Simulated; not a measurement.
Input:

A slab with vacuum along the third vector:

```
CELL_PARAMETERS angstrom
      7.66371     0.00000     0.00000
     -3.83185     6.63697     0.00000
      0.00000     0.00000    28.00000
ATOMIC_POSITIONS crystal
  N  0.03799 0.70489 0.28933
  N  0.29511 0.33310 0.28933
  N  0.66690 0.96201 0.28933
  N  0.66667 0.33333 0.28148
  Si 0.41237 0.21079 0.29878
  Si 0.79842 0.58763 0.29878
  Si 0.78921 0.20158 0.29878
  N  0.33333 0.66667 0.34117
  N  0.34264 0.03590 0.34343
  N  0.69325 0.65736 0.34343
  N  0.96410 0.30675 0.34343
  Si 0.17840 0.77236 0.33988
  Si 0.22764 0.40603 0.33988
  Si 0.59397 0.82160 0.33988
  N  0.03644 0.70879 0.39474
  N  0.29121 0.32765 0.39474
  N  0.67235 0.96356 0.39474
  N  0.66667 0.33333 0.39432
  Si 0.40355 0.17834 0.39637
  Si 0.77479 0.59645 0.39637
  Si 0.82166 0.22521 0.39637
  N  0.33333 0.66667 0.44743
  N  0.33200 0.03305 0.44798
  N  0.70104 0.66800 0.44798
  N  0.96695 0.29896 0.44798
  Si 0.17691 0.77076 0.44730
  Si 0.22924 0.40615 0.44730
  Si 0.59385 0.82309 0.44730
  N  0.03327 0.70274 0.50000
  N  0.29726 0.33054 0.50000
  N  0.66946 0.96673 0.50000
  N  0.66667 0.33333 0.50000
  Si 0.40576 0.17741 0.50000
  Si 0.77165 0.59424 0.50000
  Si 0.82259 0.22835 0.50000
  N  0.33333 0.66667 0.55257
  N  0.33200 0.03305 0.55202
  N  0.70104 0.66800 0.55202
  N  0.96695 0.29896 0.55202
  Si 0.17691 0.77076 0.55270
  Si 0.22924 0.40615 0.55270
  Si 0.59385 0.82309 0.55270
  N  0.03644 0.70879 0.60526
  N  0.29121 0.32765 0.60526
  N  0.67235 0.96356 0.60526
  N  0.66667 0.33333 0.60568
  Si 0.40355 0.17834 0.60363
  Si 0.77479 0.59645 0.60363
  Si 0.82166 0.22521 0.60363
  N  0.33333 0.66667 0.65883
  N  0.34264 0.03590 0.65657
  N  0.69325 0.65736 0.65657
  N  0.96410 0.30675 0.65657
  Si 0.17840 0.77236 0.66012
  Si 0.22764 0.40603 0.66012
  Si 0.59397 0.82160 0.66012
  N  0.03799 0.70489 0.71067
  N  0.29511 0.33310 0.71067
  N  0.66690 0.96201 0.71067
  N  0.66667 0.33333 0.71852
  Si 0.41237 0.21079 0.70122
  Si 0.79842 0.58763 0.70122
  Si 0.78921 0.20158 0.70122
```

Model: 63-atom slab, N36Si27, 11.7 Å thick at the start, 3x3x1 mesh, Fermi-Dirac 0.025 eV, dipole correction, single point; on the structure that PBE left under its start's symmetry; no spin, no spin-orbit, no U.

Q: What is the computed electron affinity (the ionisation potential less the bulk band gap) (HSE06, at the PBE geometry)?

A: 1.08 eV

Q: What is the computed highest filled level below the top vacuum level (HSE06, at the PBE geometry)?

A: 6.72 eV

Q: What ionisation potential (bulk valence edge below the top vacuum level) does HSE06, at the PBE geometry give?

A: 6.77 eV

Q: What is the computed gap of the slab on its k-mesh (HSE06, at the PBE geometry)?

A: 3.56 eV
